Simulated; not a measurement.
N on the O site (N_O) in beta Ga2O3 (start: the O(1) site; 120-site cell, 2×2×2 shifted sampling). The numbers are results of PBE, PAW (plane waves to 420 eV), not measurements. Total energies of the localised charge states, counted from that of charge 0, and their image corrections (point charge with alignment); the host's valence-band maximum lies at 7.561 eV on the cells' energy zero and its gap is 2.01 eV.

```csv
charge,moment (μB),E − E(first) (eV),correction (eV)
0,1.0,0.000,0.000
−1,not spin-polarised,9.077,0.136
```

Q: Derive the transition levels above the valence-band maximum and say which of them are thermodynamic.

A: A level is the Fermi energy at which two charges have equal formation energy: ε(q/q′) = [E(q′) + corr(q′) − E(q) − corr(q)] / (q − q′) − E_VBM.
ε(0/−1) = [(9.077 + 0.136) − (0.000 + 0.000)] / 1 − 7.561 = 1.65 eV
Thermodynamic levels at least 0.1 eV inside the gap: (0/−1) at 1.65 eV. They hold to tenths of an eV in this cell. Charges with a result: +1, 0, −1. Others weren't obtained, and one of them could lie lower, also by skipping a charge. At charge +1 the carrier sat in host band states, shallow at most. Flagged in the runs: a host whose relaxation on this sampling wasn't shown to rest, a strain field that reaches the edge of the cell.
